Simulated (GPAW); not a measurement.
## GPAW run on Rb₂PtCl₆ (Fm-3m, 9 atoms in the cell): self-consistent single point

Method: PBEsol, LCAO dzp, GPAW PAW datasets PBEsol (made by gpaw-setup) (GPAW).

Input as run:

```python
from ase import Atoms
from gpaw import GPAW

atoms = Atoms(['Pt', 'Rb', 'Rb', 'Cl', 'Cl', 'Cl', 'Cl', 'Cl', 'Cl'],
              cell=[[0.000000, 4.942000, 4.942000],
                    [4.942000, 0.000000, 4.942000],
                    [4.942000, 4.942000, 0.000000]],
              positions=[[0.000000, 0.000000, 0.000000],
                         [2.471000, 2.471000, 2.471000],
                         [7.413000, 7.413000, 7.413000],
                         [2.322740, 4.942000, 4.942000],
                         [4.942000, 2.322740, 4.942000],
                         [7.561260, 4.942000, 4.942000],
                         [4.942000, 7.561260, 4.942000],
                         [4.942000, 4.942000, 2.322740],
                         [4.942000, 4.942000, 7.561260]],
              pbc=True)

calc = GPAW(mode='lcao',
            h=0.18,
            basis='dzp',
            xc='PBEsol',
            kpts={'size': (2, 2, 2), 'gamma': True},
            occupations={'name': 'methfessel-paxton', 'width': 0.05, 'order': 0},
            convergence={'density': 1e-05},
            symmetry={'symmorphic': False, 'tolerance': 0.0005},
            maxiter=150)

atoms.calc = calc

energy = atoms.get_potential_energy()
print('Energy (eV):', round(energy, 6))
forces = atoms.get_forces()
print('Forces (eV/Ang):')
print(forces.round(5))
```

Log, with long lists cut:

```
Input parameters:
  basis: dzp
  convergence: {density: 1e-05}
  h: 0.18
  kpts: {gamma: True,
         size: (2, 2, 2)}
  maxiter: 150
  mode: lcao
  occupations: {name: methfessel-paxton,
                order: 0,
                width: 0.05}
  symmetry: {symmorphic: False,
             tolerance: 0.0005}
  xc: PBEsol

species:
  Pt:
    name: Platinum
    Z: 78.0
    valence: 16
    core: 62
    charge: 0.0
    file: Pt.PBEsol.gz

    # LCAO basis set for Pt:
    #   Name: dzp
    #   File: Pt.dzp.basis.gz
    #   Number of radial functions: 9
    #   Number of spherical harmonics: 27
    #     l=0, rc=8.5938 Bohr: 6s-sz confined orbital
    #     l=1, rc=3.5781 Bohr: 5p-sz confined orbital
    #     l=1, rc=13.6250 Bohr: 6p-sz confined orbital
    #     l=2, rc=6.0938 Bohr: 5d-sz confined orbital
    #     l=0, rc=5.0625 Bohr: 6s-dz split-valence wave
    #     l=1, rc=2.4219 Bohr: 5p-dz split-valence wave
    #     l=1, rc=8.3281 Bohr: 6p-dz split-valence wave
    #     l=2, rc=3.6406 Bohr: 5d-dz split-valence wave
    #     l=1, rc=8.5938 Bohr: p-type Gaussian polarization
    #   Number of RI-basis functions 0

  Rb:
    name: Rubidium
    Z: 37.0
    valence: 9
    core: 28
    charge: 0.0
    file: Rb.PBEsol.gz

    # LCAO basis set for Rb:
    #   Name: dzp
    #   File: Rb.dzp.basis.gz
    #   Number of radial functions: 9
    #   Number of spherical harmonics: 19
    #     l=0, rc=4.6094 Bohr: 4s-sz confined orbital
    #     l=0, rc=13.4375 Bohr: 5s-sz confined orbital
    #     l=1, rc=5.6094 Bohr: 4p-sz confined orbital
    #     l=1, rc=16.0000 Bohr: 5p-sz confined orbital
    #     l=0, rc=2.6406 Bohr: 4s-dz split-valence wave
    #     l=0, rc=8.4375 Bohr: 5s-dz split-valence wave
    #     l=1, rc=3.2500 Bohr: 4p-dz split-valence wave
    #     l=1, rc=10.5156 Bohr: 5p-dz split-valence wave
    #     l=1, rc=13.4375 Bohr: p-type Gaussian polarization
    #   Number of RI-basis functions 0

  Cl:
    name: Chlorine
    Z: 17.0
    valence: 7
    core: 10
    charge: 0.0
    file: Cl.PBEsol.gz

    # LCAO basis set for Cl:
    #   Name: dzp
    #   File: Cl.dzp.basis.gz
    #   Number of radial functions: 5
    #   Number of spherical harmonics: 13
    #     l=0, rc=5.1719 Bohr: 3s-sz confined orbital
    #     l=1, rc=6.2656 Bohr: 3p-sz confined orbital
    #     l=0, rc=2.8281 Bohr: 3s-dz split-valence wave
    #     l=1, rc=3.5156 Bohr: 3p-dz split-valence wave
    #     l=2, rc=6.2656 Bohr: d-type Gaussian polarization
    #   Number of RI-basis functions 0

Reference energy: -737558.079576  # eV

Spin-paired calculation

Convergence criteria:
 Maximum [total energy] change in last 3 cyles: 0.0005 eV / valence electron
 Maximum integral of absolute [dens]ity change: 1e-05 electrons / valence electron
 Maximum integral of absolute [eigenst]ate change: 4e-08 eV^2 / valence electron
 Maximum number of scf [iter]ations: 150

Symmetries present (total): 48
Symmetries with fractional translations: 0
8 k-points: 2 x 2 x 2 Monkhorst-Pack grid + [1/4,1/4,1/4]
3 k-points in the irreducible part of the Brillouin zone
       k-points in crystal coordinates                weights
   0:     0.00000000    0.00000000    0.00000000          1/8
   1:     0.50000000    0.50000000    0.00000000          3/8
   2:     0.50000000    0.50000000    0.50000000          4/8

Wave functions: LCAO
  Diagonalizer: Serial LAPACK
  Atomic Correction: dense with blas
  Data-type: complex

Occupation numbers: Methfessel-Paxton:
  width: 0.0500  # eV
  order: 0

Eigensolver
   LCAO using direct dense diagonalizer

Densities:
  Coarse grid: 32*32*32 grid
  Fine grid: 64*64*64 grid
  Total Charge: 0.000000

Density mixing:
  Method: separate
  Backend: pulay
  Linear mixing parameter: 0.05
  old densities: 5
  Damping of long wavelength oscillations: 50

Hamiltonian:
  XC and Coulomb potentials evaluated on a 64*64*64 grid
  Interpolation: tri-quintic (5. degree polynomial)
  Poisson solver: FastPoissonSolver using
    Stencil: 12*3+1=37 point O(h^6) finite-difference Laplacian
    FFT axes: [np.int64(0), np.int64(1), np.int64(2)]
    FST axes: []

XC parameters: PBEsol with 2 nearest neighbor stencil

Number of atoms: 9
Number of atomic orbitals: 143
Number of bands in calculation: 46
Number of valence electrons: 76
Bands to converge: occupied

Density initialized from atomic densities

                             Rb
                      Cl

                        Cl
                Cl          Cl

                    Cl

                      Cl
               Rb

       Pt

Atomic positions and initial magnetic moments

Positions:
   0 Pt     0.000000    0.000000    0.000000    ( 0.0000,  0.0000,  0.0000)
   1 Rb     2.471000    2.471000    2.471000    ( 0.0000,  0.0000,  0.0000)
   2 Rb     7.413000    7.413000    7.413000    ( 0.0000,  0.0000,  0.0000)
   3 Cl     2.322740    4.942000    4.942000    ( 0.0000,  0.0000,  0.0000)
   4 Cl     4.942000    2.322740    4.942000    ( 0.0000,  0.0000,  0.0000)
   5 Cl     7.561260    4.942000    4.942000    ( 0.0000,  0.0000,  0.0000)
   6 Cl     4.942000    7.561260    4.942000    ( 0.0000,  0.0000,  0.0000)
   7 Cl     4.942000    4.942000    2.322740    ( 0.0000,  0.0000,  0.0000)
   8 Cl     4.942000    4.942000    7.561260    ( 0.0000,  0.0000,  0.0000)

Unit cell:
           periodic     x           y           z      points  spacing
  1. axis:    yes    0.000000    4.942000    4.942000    32     0.1783
  2. axis:    yes    4.942000    0.000000    4.942000    32     0.1783
  3. axis:    yes    4.942000    4.942000    0.000000    32     0.1783

  Lengths:   6.989043   6.989043   6.989043
  Angles:   60.000000  60.000000  60.000000

Effective grid spacing dv^(1/3) = 0.1946

     iter     time        total  log10-change:
                         energy   eigst   dens
iter:   1 --:--:--   -32.408347        c
iter:   2 --:--:--   -31.425167        c -1.35
iter:   3 --:--:--   -29.902945        c -1.38
iter:   4 --:--:--   -29.528411        c -1.47
iter:   5 --:--:--   -29.421651        c -1.92
iter:   6 --:--:--   -29.397140        c -2.10
iter:   7 --:--:--   -29.387635c       c -2.58
iter:   8 --:--:--   -29.385966c       c -2.75
iter:   9 --:--:--   -29.385892c       c -3.32
iter:  10 --:--:--   -29.385878c       c -3.41
iter:  11 --:--:--   -29.385877c       c -3.46
iter:  12 --:--:--   -29.385882c       c -3.51
iter:  13 --:--:--   -29.385876c       c -4.18
iter:  14 --:--:--   -29.385874c       c -4.40
iter:  15 --:--:--   -29.385873c       c -4.45
iter:  16 --:--:--   -29.385873c       c -4.68
iter:  17 --:--:--   -29.385873c       c -4.77
iter:  18 --:--:--   -29.385873c       c -4.79
iter:  19 --:--:--   -29.385873c       c -5.04c

Converged after 19 iterations.

Dipole moment: (-1.669688, -1.669688, -1.669688) |e|*Ang

Energy contributions relative to reference atoms: (reference = -737558.079576)

Kinetic:        +33.227810
Potential:      -32.666027
External:        +0.000000
XC:             -31.044186
Entropy (-ST):   -0.000000
Local:           +1.096530
SIC:             +0.000000
--------------------------
Free energy:    -29.385873
Extrapolated:   -29.385873

Showing only first 2 kpts
 Kpt  Band  Eigenvalues  Occupancy
  0    36      1.43022    2.00000
  0    37      1.43022    2.00000
  0    38      4.32052    0.00000
  0    39      4.32052    0.00000

  1    36      1.58696    2.00000
  1    37      1.58752    2.00000
  1    38      3.34790    0.00000
  1    39      4.31527    0.00000

Fermi level: 2.96549

Gap: 1.760 eV
Transition (v -> c):
  (s=0, k=1, n=37, [0.50, 0.50, 0.00]) -> (s=0, k=1, n=38, [0.50, 0.50, 0.00])
No difference between direct/indirect transitions
Energy (eV): -29.385873

Forces in eV/Ang:
  0 Pt    0.00000   -0.00000   -0.00000
  1 Rb    0.00000   -0.00000    0.00000
  2 Rb   -0.00000   -0.00000    0.00000
  3 Cl    0.24587    0.00000   -0.00000
  4 Cl    0.00000    0.24587   -0.00000
  5 Cl   -0.24587    0.00000   -0.00000
  6 Cl   -0.00000   -0.24587    0.00000
  7 Cl    0.00000    0.00000    0.24587
  8 Cl    0.00000   -0.00000   -0.24587
```

The run converged in 19 iterations.

The starting cell comes from a database of published, mostly measured structures (it also holds non-ambient and calculated ones), without a prior relaxation at this level. Spin-orbit coupling is off. Values carry the incompleteness of an atom-centred basis.

Cost on one core of a shared machine: roughly 3 min.
